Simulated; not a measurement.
# TaN: uniaxial stress, 1 GPa tension along x

The reference is TaN (space group P-6m2, No. 187; a = 2.9362 Å, c = 2.8849 Å). Axes: x lies along a and z along c of the hexagonal cell.

The change: uniaxial stress, 1 GPa tension along x, with the cell and atoms free to relax against it.

Computed with r2SCAN (plane waves to 500 eV, PAW, no spin-orbit coupling), earlier PAW set. k-mesh 13×13×11 (Γ-centred); smearing 0.05 eV (Fermi–Dirac).

The space group becomes Amm2 (No. 38) (base: P-6m2 (No. 187)) and the shortest interatomic distance hardly moves (2.225 Å against the base's 2.226 Å). The energy hardly moves and the band gap stays zero. The strain response (xx, yy, zz) amounts to (+0.17, −0.05, −0.02) % (rough).

The mesh was chosen for an insulator and is coarse for the gapless case. Without a gap, meshes like the base's 13×13×11 leave anisotropic stresses uncertain by several tenths of a GPa, and small strain energies with them. Spin-orbit coupling, missing from the scalar runs, can matter with Ta. Beyond what the load breaks, stability against distortions was not tested. The final runs are not spin-polarised. This is not the structure that TaN has at room temperature and ambient pressure.

The program is a first-principles code.
